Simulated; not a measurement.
Take PbTiO₃ in the cubic perovskite structure (space group Pm-3m, No. 221; a = 3.935 Å) as the base.

Level of theory: DFT with r2SCAN, PAW potentials and a 500 eV plane-wave cutoff, no spin-orbit coupling.

Carriers are added at fixed cell with a uniform background; the Fermi–Dirac width is that of 300 K.

One change was made to it. Results:

```csv
quantity,base,after
Fermi level relative to the doped band's edge (positive inside the band; to 0.05 eV),–,+0.65 eV
gap between the host's bands,1.92 eV,2.03 eV
gap character,"indirect, X → Γ","indirect, X → Γ"
```

Question: Which of these changes matches the shifts?
(A) holes 3.0×10^21 cm⁻³
(B) electrons 5.0×10^21 cm⁻³
(C) holes 1.0×10^22 cm⁻³
(D) holes 2.0×10^21 cm⁻³

Answer: C, holes 1.0×10^22 cm⁻³. For comparison, the gap between the host's bands in the other runs: electrons 5.0×10^21 cm⁻³ gives 2.45 eV; holes 3.0×10^21 cm⁻³ gives 1.96 eV; holes 2.0×10^21 cm⁻³ gives 1.95 eV.

Carriers are added with a uniform compensating background; total energy and stress of such cells depend on the potential's zero and are not compared; many-body gap narrowing is missing at this level. With Pb present, leaving out spin-orbit coupling can change the band edges. No phonon test of stability was made. All final runs are without spin polarisation. Many cubic perovskites are stable only at high temperature; tilts and polar distortions were not tested. This is not the structure that PbTiO3 has at room temperature and ambient pressure.
